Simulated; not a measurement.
Start of a relaxation of zinc blende GaAs, (110) cell, strained to HgS (held in plane at the lattice of HgS):

```
CELL_PARAMETERS angstrom
      4.23747     0.00000     0.00000
      0.00000     5.98996     0.00000
      0.00000     0.00000     3.92583
ATOMIC_POSITIONS crystal
  Ga 0.00000 0.00000 0.00000
  As 0.50000 0.25000 0.00000
  Ga 0.50000 0.50000 0.50000
  As 0.00000 0.75000 0.50000
```

These are PBE (plane waves to 420 eV, PAW) values and carry that method's errors. Spin–orbit coupling is left out. Its k-point mesh 7×5×8, Fermi–Dirac width 0.01 eV.

Held fixed: cell quantities a, b, angles; free forces relaxed under 0.01 eV/Å.

Question: What does it relax into, and how much energy is released?

Answer: The energy falls by 0.028 eV, and the end has space group Imm2, which the start had and the run cannot lower.

```
CELL_PARAMETERS angstrom
      4.23747     0.00000     0.00000
      0.00000     5.98996     0.00000
      0.00000     0.00000     3.99458
ATOMIC_POSITIONS crystal
  Ga 0.00000 0.00293 0.00000
  As 0.50000 0.24707 0.00000
  Ga 0.50000 0.50293 0.50000
  As 0.00000 0.74707 0.50000
```
